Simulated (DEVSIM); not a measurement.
Device: Mo/ZrO2/SiO2/n-Si capacitor, at 300 K.

```csv
layer (left to right),material,thickness (nm),Nd (cm⁻³)
1,ZrO2,2.80,-
2,SiO2,0.740,-
3,Si,5200,2.4e16
```

Metal gate on the left, work function 4.6 eV. Fixed charge at the semiconductor interface 1.1e10 cm⁻² (in units of +e); no interface traps.

The device is made up for the run: typed textbook-type constants, with dimensions and the other settings drawn at random. Values at 300 K.

```csv
parameter,ZrO2,SiO2,Si
gap (eV),5.7,9,1.124
affinity (eV),2.6,0.9,4.05
permittivity,25,3.9,11.7
Nc (cm⁻³),-,-,2.86e19
Nv (cm⁻³),-,-,3.1e19
```

DEVSIM, 1D Poisson equation in equilibrium, Boltzmann statistics, complete ionisation; no quantum confinement or tunnelling. Metal contacts follow the ideal Schottky-Mott rule: no Fermi-level pinning, no interface dipoles.

Task: Tabulate band edges, carrier densities and field at -0.1 V on the gate.

Result: Energies count from the Fermi level of the right contact; mesh points crowd at the junctions.

```json
[
 {"x (μm)": "0.000", "Ec (eV)": "2.100", "Ev (eV)": "-3.600", "n (cm⁻³)": "< 1e2", "p (cm⁻³)": "< 1e2", "field (V/cm)": "-27000"},
 {"x (μm)": "0.001016", "Ec (eV)": "2.097", "Ev (eV)": "-3.603", "n (cm⁻³)": "< 1e2", "p (cm⁻³)": "< 1e2", "field (V/cm)": "-27000"},
 {"x (μm)": "0.002076", "Ec (eV)": "2.094", "Ev (eV)": "-3.606", "n (cm⁻³)": "< 1e2", "p (cm⁻³)": "< 1e2", "field (V/cm)": "-27000"},
 {"x (μm)": "0.002998", "Ec (eV)": "3.789", "Ev (eV)": "-5.211", "n (cm⁻³)": "< 1e2", "p (cm⁻³)": "< 1e2", "field (V/cm)": "-170000"},
 {"x (μm)": "0.003802", "Ec (eV)": "0.628", "Ev (eV)": "-0.496", "n (cm⁻³)": "8.0e8", "p (cm⁻³)": "1.5e11", "field (V/cm)": "-56000"},
 {"x (μm)": "0.005587", "Ec (eV)": "0.618", "Ev (eV)": "-0.506", "n (cm⁻³)": "1.2e9", "p (cm⁻³)": "9.9e10", "field (V/cm)": "-55000"},
 {"x (μm)": "0.009862", "Ec (eV)": "0.595", "Ev (eV)": "-0.529", "n (cm⁻³)": "2.9e9", "p (cm⁻³)": "4.0e10", "field (V/cm)": "-54000"},
 {"x (μm)": "0.02451", "Ec (eV)": "0.521", "Ev (eV)": "-0.603", "n (cm⁻³)": "5.1e10", "p (cm⁻³)": "2.3e9", "field (V/cm)": "-48000"},
 {"x (μm)": "0.05229", "Ec (eV)": "0.401", "Ev (eV)": "-0.723", "n (cm⁻³)": "5.2e12", "p (cm⁻³)": "2.2e7", "field (V/cm)": "-38000"},
 {"x (μm)": "0.1149", "Ec (eV)": "0.237", "Ev (eV)": "-0.887", "n (cm⁻³)": "3.0e15", "p (cm⁻³)": "38000", "field (V/cm)": "-15000"},
 {"x (μm)": "0.2562", "Ec (eV)": "0.183", "Ev (eV)": "-0.941", "n (cm⁻³)": "2.4e16", "p (cm⁻³)": "4900", "field (V/cm)": "-140"},
 {"x (μm)": "0.7532", "Ec (eV)": "0.183", "Ev (eV)": "-0.941", "n (cm⁻³)": "2.4e16", "p (cm⁻³)": "4800", "field (V/cm)": "≈ 0"},
 {"x (μm)": "1.696", "Ec (eV)": "0.183", "Ev (eV)": "-0.941", "n (cm⁻³)": "2.4e16", "p (cm⁻³)": "4800", "field (V/cm)": "≈ 0"},
 {"x (μm)": "3.413", "Ec (eV)": "0.183", "Ev (eV)": "-0.941", "n (cm⁻³)": "2.4e16", "p (cm⁻³)": "4800", "field (V/cm)": "≈ 0"},
 {"x (μm)": "4.599", "Ec (eV)": "0.183", "Ev (eV)": "-0.941", "n (cm⁻³)": "2.4e16", "p (cm⁻³)": "4800", "field (V/cm)": "≈ 0"},
 {"x (μm)": "4.936", "Ec (eV)": "0.183", "Ev (eV)": "-0.941", "n (cm⁻³)": "2.4e16", "p (cm⁻³)": "4800", "field (V/cm)": "≈ 0"},
 {"x (μm)": "5.090", "Ec (eV)": "0.183", "Ev (eV)": "-0.941", "n (cm⁻³)": "2.4e16", "p (cm⁻³)": "4800", "field (V/cm)": "≈ 0"},
 {"x (μm)": "5.154", "Ec (eV)": "0.183", "Ev (eV)": "-0.941", "n (cm⁻³)": "2.4e16", "p (cm⁻³)": "4800", "field (V/cm)": "≈ 0"},
 {"x (μm)": "5.187", "Ec (eV)": "0.183", "Ev (eV)": "-0.941", "n (cm⁻³)": "2.4e16", "p (cm⁻³)": "4800", "field (V/cm)": "≈ 0"},
 {"x (μm)": "5.197", "Ec (eV)": "0.183", "Ev (eV)": "-0.941", "n (cm⁻³)": "2.4e16", "p (cm⁻³)": "4800", "field (V/cm)": "≈ 0"},
 {"x (μm)": "5.201", "Ec (eV)": "0.183", "Ev (eV)": "-0.941", "n (cm⁻³)": "2.4e16", "p (cm⁻³)": "4800", "field (V/cm)": "≈ 0"},
 {"x (μm)": "5.204", "Ec (eV)": "0.183", "Ev (eV)": "-0.941", "n (cm⁻³)": "2.4e16", "p (cm⁻³)": "4800", "field (V/cm)": "≈ 0"}
]
```
